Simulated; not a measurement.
# Effect of C → Rh on C

Consider C (space group R-3m, No. 166; a = 2.4551 Å, c = 10.0466 Å (hexagonal axes); layered, stacked along the Cartesian z axis).

The change: full substitution C → Rh; the structure is relaxed again.

The values are results of Kohn–Sham DFT with the r2SCAN+rVV10 functional, run with PAW and 500 eV plane waves, no spin-orbit coupling, earlier PAW set, not measurements. Γ-centred 18×18×18 mesh, Fermi–Dirac width 0.05 eV, for the changed cell.

The volume per atom goes up by 6.94 Å³ to 15.68 Å³ and the density goes up by 8.62 g/cm³ to 10.90 g/cm³. The space group goes from R-3m (No. 166) to Pm-3m (No. 221) and the shortest interatomic distance increases by 1.086 Å to 2.503 Å. The base is rhombohedral graphite, a semimetal whose bands meet close to the K point. Its 16×16×16 mesh misses that point, so the 0.48 eV between filled and empty levels on the mesh is no real band gap. The Rh cell is a metal.

Whether these cells are dynamically stable was not tested. As relaxed here, Rh is a hypothetical phase, not in the database extracts checked. The base started in C2/m and relaxed to R-3m at this level. The final runs are not spin-polarised. Rh lies near a magnetic instability that expansion can trigger; it was not tested. Rh has a high density of states at the Fermi level and may be magnetic at this level.
